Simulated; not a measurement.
Given:

```xyz
3
Lattice="3.8698 0.0000 0.0000 -1.9349 3.3513 0.0000 0.0000 0.0000 18.9473" Properties=species:S:1:pos:R:3 pbc="T T T"
Zr     0.0000     0.0000     9.4737
S      0.0000     2.2342    10.8311
S      1.9349     1.1171     8.1162
```

Computed with PBE, rigid bands (plane waves, PAW, scalar-relativistic). Condition of this run: biaxial strain +5 %. How the cell was made: cell and atoms relaxed with PBE, then loaded as said.

Question: What conductivity effective mass do dilute electrons have at 300 K?

Answer: 0.78 mₑ.

Question: What conductivity effective mass do dilute holes have at 300 K?

Answer: 1.23 mₑ.

Question: And the band gap?

Answer: 1.63 eV at this level; semilocal functionals usually fall short of the measured gap.

Rigid bands, one relaxation time for all states, no polarons. Spin-orbit coupling is left out; where it splits the top of the valence band it changes the hole mass and lowers the gap.

Model free-standing layer, not matched to a measured one here: monolayer ZrS2.
